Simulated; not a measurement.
**Response to strain in KBr**

Base system: KBr in the rock salt structure (space group Fm-3m, No. 225; a = 6.549 Å). Axes: x, y, z lie along the cube axes.

Strains are applied to the cell and any free atomic positions relax; under biaxial strain the out-of-plane vector relaxes too.

All numbers come from PBEsol, PAW, 420 eV (scalar-relativistic without spin-orbit coupling).

Candidates:
(a) biaxial strain +1.25 %, plane normal [111], relaxed out of plane
(b) biaxial strain +0.83 %, plane normal [111], relaxed out of plane
(c) biaxial strain −2.50 %, plane normal [111], relaxed out of plane
(d) biaxial strain +2.50 %, plane normal [111], relaxed out of plane

Q: Order them by out-of-plane strain, lowest first.

A: (d) biaxial strain +2.50 %, plane normal [111], relaxed out of plane (-2.77 %), (a) biaxial strain +1.25 %, plane normal [111], relaxed out of plane (-1.34 %), (b) biaxial strain +0.83 %, plane normal [111], relaxed out of plane (-0.87 %), (c) biaxial strain −2.50 %, plane normal [111], relaxed out of plane (+2.70 %)

No phonon test of stability was made.
